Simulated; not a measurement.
**Lu: response to strain**

Take Lu in the hcp (Mg type) structure (space group P6_3/mmc, No. 194; relaxed with 0.1 eV smearing) as the base.

```
Lu
1.0
    3.50616     0.00000     0.00000
   -1.75308     3.03643     0.00000
    0.00000     0.00000     5.48202
Lu
2
Direct
  0.66667   0.33333   0.75000
  0.33333   0.66667   0.25000
```

Cartesian axes are those of the cell as printed.

Strains are applied to the cell and any free atomic positions relax.

The values are results of PBE (plane waves to 420 eV, PAW, without spin-orbit coupling), not measurements.

Notes on the quantities. energy relative to the base: free energy F; pressure: mean of the normal stresses, compression positive.

| variant | energy relative to the base | volume per atom | pressure |
|---|---|---|---|
| base | 0 meV/atom | 29.18 Å³ | 0.0 GPa |
| uniaxial strain ε_xx = −3.00 % | +7.9 meV/atom | 28.31 Å³ | 1.5 GPa |
| uniaxial strain ε_xx = −2.50 % | +5.4 meV/atom | 28.45 Å³ | 1.2 GPa |
| uniaxial strain ε_xx = −2.00 % | +3.4 meV/atom | 28.60 Å³ | 1.0 GPa |
| uniaxial strain ε_xx = −0.50 % | +0.2 meV/atom | 29.04 Å³ | 0.2 GPa |
| uniaxial strain ε_xx = +1.00 % | +0.8 meV/atom | 29.47 Å³ | -0.5 GPa |
| uniaxial strain ε_xx = +1.50 % | +1.8 meV/atom | 29.62 Å³ | -0.7 GPa |
| uniaxial strain ε_xx = +2.00 % | +3.1 meV/atom | 29.76 Å³ | -0.9 GPa |
| uniaxial strain ε_xx = +2.50 % | +4.8 meV/atom | 29.91 Å³ | -1.1 GPa |
| uniaxial strain ε_xx = +3.00 % | +6.9 meV/atom | 30.06 Å³ | -1.3 GPa |

Stability against distortions was not tested.

The program is a first-principles code.
